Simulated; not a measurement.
Starting geometry of a relaxation of a model of amorphous silicon carbide (Si60C36), as a machine-learned potential (CHGNet) and a short ab initio anneal left it, thermal displacements included (the thermostat lags, so the frame can be far hotter than the set 300 K). It is a model cell: composition and starting density were chosen by hand, and all elements were melted together.

```yaml
crystal:
  lattice:
    - [10.62677, 0.00000, 0.00000]
    - [0.00000, 10.62677, 0.00000]
    - [0.00000, 0.00000, 10.62677]
  atoms:
    - { symbol: Si, position: [0.32014, 0.77450, 0.27311] }
    - { symbol: Si, position: [0.27738, 0.47137, 0.00214] }
    - { symbol: Si, position: [0.91722, 0.47258, 0.02215] }
    - { symbol: Si, position: [0.46565, 0.67876, 0.83464] }
    - { symbol: Si, position: [0.33492, 0.29835, 0.47444] }
    - { symbol: Si, position: [0.52133, 0.18955, 0.93523] }
    - { symbol: Si, position: [0.10435, 0.33623, 0.17752] }
    - { symbol: Si, position: [0.87006, 0.71064, 0.12868] }
    - { symbol: Si, position: [0.21135, 0.04209, 0.10599] }
    - { symbol: Si, position: [0.44182, 0.09503, 0.55886] }
    - { symbol: Si, position: [0.18862, 0.81623, 0.52553] }
    - { symbol: Si, position: [0.92546, 0.15406, 0.17217] }
    - { symbol: Si, position: [0.74498, 0.61514, 0.88556] }
    - { symbol: Si, position: [0.95032, 0.73273, 0.54487] }
    - { symbol: Si, position: [0.53282, 0.73892, 0.07997] }
    - { symbol: Si, position: [0.54308, 0.87703, 0.66727] }
    - { symbol: Si, position: [0.95449, 0.13316, 0.95933] }
    - { symbol: Si, position: [0.03758, 0.91488, 0.07729] }
    - { symbol: Si, position: [0.17631, 0.13717, 0.88362] }
    - { symbol: Si, position: [0.38584, 0.98138, 0.79978] }
    - { symbol: Si, position: [0.31228, 0.37069, 0.20062] }
    - { symbol: Si, position: [0.30532, 0.22380, 0.01967] }
    - { symbol: Si, position: [0.89621, 0.92110, 0.78440] }
    - { symbol: Si, position: [0.29782, 0.95011, 0.40387] }
    - { symbol: Si, position: [0.15095, 0.10523, 0.31158] }
    - { symbol: Si, position: [0.15921, 0.33827, 0.66760] }
    - { symbol: Si, position: [0.63499, 0.68411, 0.30655] }
    - { symbol: Si, position: [0.05366, 0.75442, 0.25436] }
    - { symbol: Si, position: [0.22651, 0.68424, 0.04934] }
    - { symbol: Si, position: [0.01353, 0.00068, 0.45848] }
    - { symbol: Si, position: [0.83872, 0.48366, 0.46441] }
    - { symbol: Si, position: [0.46028, 0.44394, 0.54587] }
    - { symbol: Si, position: [0.08062, 0.04600, 0.65557] }
    - { symbol: Si, position: [0.68261, 0.66740, 0.60601] }
    - { symbol: Si, position: [0.82958, 0.90516, 0.41045] }
    - { symbol: Si, position: [0.42952, 0.64960, 0.52947] }
    - { symbol: Si, position: [0.89752, 0.29731, 0.69081] }
    - { symbol: Si, position: [0.67656, 0.44808, 0.10229] }
    - { symbol: Si, position: [0.64431, 0.12629, 0.13008] }
    - { symbol: Si, position: [0.08041, 0.31281, 0.41061] }
    - { symbol: Si, position: [0.22473, 0.55502, 0.71005] }
    - { symbol: Si, position: [0.80799, 0.90051, 0.18940] }
    - { symbol: Si, position: [0.40714, 0.97446, 0.08892] }
    - { symbol: Si, position: [0.39301, 0.17989, 0.27453] }
    - { symbol: Si, position: [0.22366, 0.85430, 0.83994] }
    - { symbol: Si, position: [0.64684, 0.28496, 0.53954] }
    - { symbol: Si, position: [0.14285, 0.50786, 0.51016] }
    - { symbol: Si, position: [0.80273, 0.27506, 0.87985] }
    - { symbol: Si, position: [0.63326, 0.89527, 0.91043] }
    - { symbol: Si, position: [0.39561, 0.47094, 0.82233] }
    - { symbol: Si, position: [0.09012, 0.38379, 0.90723] }
    - { symbol: Si, position: [0.92104, 0.52183, 0.69033] }
    - { symbol: Si, position: [0.56259, 0.95455, 0.34194] }
    - { symbol: Si, position: [0.00714, 0.69291, 0.85491] }
    - { symbol: Si, position: [0.87270, 0.51064, 0.23600] }
    - { symbol: Si, position: [0.91059, 0.20596, 0.43462] }
    - { symbol: Si, position: [0.46163, 0.54507, 0.28125] }
    - { symbol: Si, position: [0.73135, 0.10682, 0.72419] }
    - { symbol: Si, position: [0.16338, 0.50567, 0.28830] }
    - { symbol: Si, position: [0.55679, 0.34568, 0.35010] }
    - { symbol: C, position: [0.70591, 0.03932, 0.40563] }
    - { symbol: C, position: [0.62396, 0.84383, 0.21579] }
    - { symbol: C, position: [0.52794, 0.70897, 0.64548] }
    - { symbol: C, position: [0.88537, 0.97123, 0.96318] }
    - { symbol: C, position: [0.06120, 0.53584, 0.79881] }
    - { symbol: C, position: [0.49885, 0.06392, 0.21477] }
    - { symbol: C, position: [0.49156, 0.01067, 0.93248] }
    - { symbol: C, position: [0.25260, 0.64394, 0.55790] }
    - { symbol: C, position: [0.04605, 0.82988, 0.41565] }
    - { symbol: C, position: [0.32031, 0.08327, 0.68540] }
    - { symbol: C, position: [0.45040, 0.69198, 0.37104] }
    - { symbol: C, position: [0.70458, 0.34841, 0.23834] }
    - { symbol: C, position: [0.48536, 0.36550, 0.70873] }
    - { symbol: C, position: [0.37201, 0.77622, 0.10664] }
    - { symbol: C, position: [0.19145, 0.66142, 0.22985] }
    - { symbol: C, position: [0.75231, 0.44757, 0.95022] }
    - { symbol: C, position: [0.47386, 0.92766, 0.49534] }
    - { symbol: C, position: [0.58544, 0.58148, 0.17153] }
    - { symbol: C, position: [0.12196, 0.88025, 0.70150] }
    - { symbol: C, position: [0.60086, 0.72482, 0.92758] }
    - { symbol: C, position: [0.76182, 0.15244, 0.36601] }
    - { symbol: C, position: [0.76321, 0.94673, 0.01908] }
    - { symbol: C, position: [0.79710, 0.34081, 0.55468] }
    - { symbol: C, position: [0.70444, 0.93165, 0.74608] }
    - { symbol: C, position: [0.89839, 0.66141, 0.97200] }
    - { symbol: C, position: [0.20714, 0.15648, 0.71340] }
    - { symbol: C, position: [0.75225, 0.64187, 0.42807] }
    - { symbol: C, position: [0.97466, 0.56270, 0.52133] }
    - { symbol: C, position: [0.75143, 0.21542, 0.23351] }
    - { symbol: C, position: [0.91507, 0.09012, 0.67444] }
    - { symbol: C, position: [0.98429, 0.78787, 0.72084] }
    - { symbol: C, position: [0.50773, 0.24613, 0.75586] }
    - { symbol: C, position: [0.13915, 0.80184, 0.95373] }
    - { symbol: C, position: [0.59058, 0.17281, 0.66652] }
    - { symbol: C, position: [0.78874, 0.75797, 0.50474] }
    - { symbol: C, position: [0.78305, 0.60664, 0.72945] }
```

Computed with PBE, scalar-relativistic without spin-orbit coupling (plane waves to 420 eV, PAW). Sampling: one k-point at (1/4, 1/4, 1/4); Fermi-Dirac width 0.05 eV; no spin polarisation. The cell is held.

Neighbours within Si-Si 2.58 Å, Si-C 2.18 Å, C-C 1.80 Å count as bonded.

### Question
What does the relaxation do?

### Answer
The energy falls by 222 meV/atom in 11 steps, and the largest force component goes from 5.46 to 0.030 eV/Å. The run converged. Stress components of up to 6.4 GPa stay. Mean coordination at one set of cut-offs (metal atoms count anions alone where O, N, F or Cl are present): Si 3.80 to 4.07, C 3.72 to 3.83. A later run seeded with moments lost them.

### Question
Which 12 atoms move most, and how (Å, apart from the cell's own change and a common shift)?

### Answer

| atom | dx | dy | dz |
|---|---|---|---|
| Si7 | -0.64 | -0.10 | 0.64 |
| Si19 | -0.40 | 0.77 | -0.15 |
| Si40 | 0.66 | -0.46 | 0.16 |
| Si25 | 0.64 | -0.32 | 0.19 |
| Si32 | 0.33 | -0.13 | 0.50 |
| Si55 | -0.11 | -0.58 | 0.01 |
| Si24 | 0.34 | -0.29 | 0.35 |
| Si42 | -0.36 | -0.42 | -0.05 |
| Si57 | -0.02 | -0.55 | 0.01 |
| C73 | -0.06 | 0.07 | 0.51 |
| C77 | 0.19 | 0.47 | -0.07 |
| C71 | -0.06 | -0.51 | 0.01 |
